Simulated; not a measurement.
Worked example: relaxation of the atoms of a sheet of ZrS2 (3 atoms in the cell) in the unnamed code.

Method of the run: PBE, PAW files (plane waves; the unnamed code).

The change in words: atoms moved at random; relax: default → atoms; relax.f_tol: default → 0.1 eV/Å. Reference geometry:
```xyz
3
Lattice="3.7105 0.0000 0.0000 -1.8553 3.2134 0.0000 0.0000 0.0000 16.9473" Properties=species:S:1:pos:R:3 pbc="T T T"
Zr     0.0000     0.0000     8.4737
S      0.0000     2.1423     9.9473
S      1.8553     1.0711     7.0000
```

Reference input (self-consistent single point, DFT, PBE, plane waves, PAW files): basis.ecutwfc = 420 eV; kpoints.mp_grid.grid = 8 8 1; hamiltonian.xc = pbe; hamiltonian.pseudopotentials = {kind: paw} (the program's default PAW files); scf.occupations.method = gaussian; scf.occupations.width = 0.272 eV. This run's input differs from it in these lines:

Unnamed-code input:
```diff
@@ -7,5 +7,5 @@
   atoms:
-    - { symbol: Zr, position_ang: [0.000000, 0.000000, 8.473666] }
-    - { symbol: S, position_ang: [-0.000002, 2.142283, 9.947338] }
-    - { symbol: S, position_ang: [1.855272, 1.071140, 6.999994] }
+    - { symbol: Zr, position_ang: [0.016321, -0.012118, 8.478987] }
+    - { symbol: S, position_ang: [-0.014225, 2.130773, 9.917935] }
+    - { symbol: S, position_ang: [1.853178, 1.094768, 7.024076] }
 basis:
@@ -19,2 +19,4 @@
   occupations: { method: gaussian, width: 0.272 }
+relax:
+  f_tol: 0.1
 output:
```

Log, with long lists cut:

```
   [... SCF lines of the steps left out ...]
relax step   1: F+E_penalty+E_count = -5992.66065671 eV  Δ(F+E_penalty+E_count) = +0.000e0 eV  max|allowed force component| = 1.595e-1 eV/Å  Δτ_max = 0.0000 Å  (8 SCF iters, dr2 threshold 1.00e-4 eV, accepted)
relax step   2: F+E_penalty+E_count = -5992.66258859 eV  Δ(F+E_penalty+E_count) = -1.932e-3 eV  max|allowed force component| = 1.864e-1 eV/Å  Δτ_max = 0.0395 Å  (8 SCF iters, accepted)
relax step   3: F+E_penalty+E_count = -5992.66523542 eV  Δ(F+E_penalty+E_count) = -2.647e-3 eV  max|allowed force component| = 4.652e-2 eV/Å  Δτ_max = 0.0161 Å  (7 SCF iters, accepted)
Free energy (F): -5992.665235 eV
Internal energy: -5992.665182 eV  (E = F + TS)
E sigma→0 (E₀):  -5992.665209 eV
Entropy (-TS):   -0.000053 eV (-0.018 meV/atom)
Fermi energy:    -1.371696 eV
--- Forces (eV/Å), atoms counted from 1 ---
  atom   1  Zr    -0.04652101     0.03397798     0.01226740
  atom   2  S      0.02113841    -0.02166101    -0.00008121
  atom   3  S      0.02538308    -0.01231813    -0.01222972
--- Stress (GPa, compression-positive) ---
       -0.326790       0.001424      -0.004811
        0.001424      -0.333156      -0.010688
       -0.004811      -0.010688       0.013875
  P = ⅓ Tr σ = -0.2154 GPa (-2.154 kbar)
  The stress holds the Pulay correction. Without it, at fixed plane waves, as pw.x and ABINIT print it: P = -0.2184 GPa
--- Relaxed structure (3 steps of the walk, 3 accepted, 0 SCFs on fresh bases) ---
  F+E_penalty+E_count = -5992.66523542 eV   max|allowed force component| = 4.652e-2 eV/Å
  atoms:
    - { symbol: Zr, position: [0.0017070393536568632, -0.0025365520787878648, 0.49996682950559834] }
    - { symbol: S, position: [0.3327239986303138, 0.6681272962614329, 0.584738163521289] }
    - { symbol: S, position: [0.6655700400259477, 0.33440925581735537, 0.41529500697311306] }
```

The run converged. 

Summary of the result:
```
Quantity                                                Result
-----------------------------------------------  -------------
Free energy E − TS (on the zero of these files)  -5992.6652 eV
Gap on the k-point mesh                                1.28 eV
Pressure averaged over the cell with its vacuum      -0.22 GPa
Largest force (vector length)                       0.059 eV/Å
Relaxation steps                                             3
```

The starting cell was generated: these elements placed on a structure prototype, without a prior relaxation; it need not be a known phase or ordering of this composition. Its lattice was rescaled in the plane by a random factor within 2.5 % of one. For this run, on top of that: atoms moved at random.
